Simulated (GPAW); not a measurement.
## A short convergence ladder for HgTe (R3m, 2 atoms in the cell)

```yaml
crystal:
  lattice:
    - [0.00000, 3.21385, 3.21385]
    - [3.21385, 0.00000, 3.21385]
    - [3.21385, 3.21385, 0.00000]
  atoms:
    - { symbol: Hg, position: [0.00449, 0.00449, 0.00449] }
    - { symbol: Te, position: [0.25000, 0.25000, 0.25000] }
```

Base method: PBEsol, GPAW PAW datasets PBEsol (made by gpaw-setup) (plane waves; GPAW 25.7.0).

Base settings: mode = pw; ecut = 600 eV; xc = PBEsol; kpts = 3 3 3; mesh shift (steps) = 0 0 0; occupations.name = fermi-dirac; occupations.width = 0.01 eV; nbands = -8; convergence.forces = 0.001 eV/Å; convergence.bands = -6.

Core times come from one kind of shared machine, to one figure; runs under 30 s give none. Between 600 and 900 eV their scatter hides the effect of the cutoff, so they don't rank these steps by cost.

**The relaxed cell against the cutoff**

On HgTe (F-43m, 2 atoms in the cell): atoms on their sites.

In this ladder: nbands = -10; convergence.bands = default; convergence.density = 1e-05 e/electron; optimizer = BFGS; fmax = 0.02 eV/Å.

The mesh stays at the base's, so the ladder's end is converged at best in this setting alone.

Only quantities that move along the ladder and can be compared are tabulated.

```csv
ecut,relaxed volume (Å³/atom),relaxation steps,core time / last (rough)
300 eV,31.486,3,–
360 eV,33.613,3,–
420 eV,34.956,2,–
510 eV,35.531,3,–
600 eV,35.576,3,0.4
720 eV,35.584,3,–
900 eV,35.593,3,0.3
1200 eV,35.587,3,1
```

Coarsest ecut that holds the relaxed volume within 0.071 Å³/atom of the last step, with all finer ones: 510 eV; the step before is off by 0.63 Å³/atom.

At the lowest cutoff the cell relaxes to a volume 12 % smaller than at the highest.

On the base run: the starting cell has typed, rounded lattice constants, without a prior relaxation at this level. Its lattice was rescaled by up to half a per cent. One atom was moved a little off its site on purpose. The run gives no clean gap (levels at the Fermi energy touch, overlap or are partly filled at this smearing), which alone does not show that the compound is a metal. Without a gap this mesh is coarse (it stands for a supercell whose shortest vector is 14 Å).
